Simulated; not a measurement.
Defect: S vacancy in CaS (Fm-3m), neutral cell. The step: one S atom jumps into the vacancy from a nearby S site; the atom moves 4.03 Å along (0.00, 0.50, 0.50) of the unit cell; the moving atom starts with neighbours 6 Ca at 2.85 Å and ends with 6 Ca at 2.85 Å. DFT values are from the program (plane-wave PAW, 420 eV unless said) in a cell of 64 host sites, spin-restricted, static, with no finite-size correction. The charge state is imposed; whether it is stable for some Fermi level was not computed. Forms of the defect that were not tried may lie lower. For the PBE band: the program found a first-order saddle point.

| Level | Forward barrier (eV) | Cost of the band or of the saddle's single point |
|---|---|---|
| CHGNet universal potential (has no charge state), its own band | 1.34 | - |
| PBE, the Γ point alone, band relaxed | 2.68 | roughly 18 core-minutes |
| PBE, a 2×2×2 k-point mesh shifted by half a step, same geometries | 3.01 | around 2.8 core-minutes (rough) |
| r2SCAN at 500 eV, the Γ point alone, same geometries | 3.10 | roughly 80 core-seconds |

The program is a quantum-chemistry and plane-wave code.
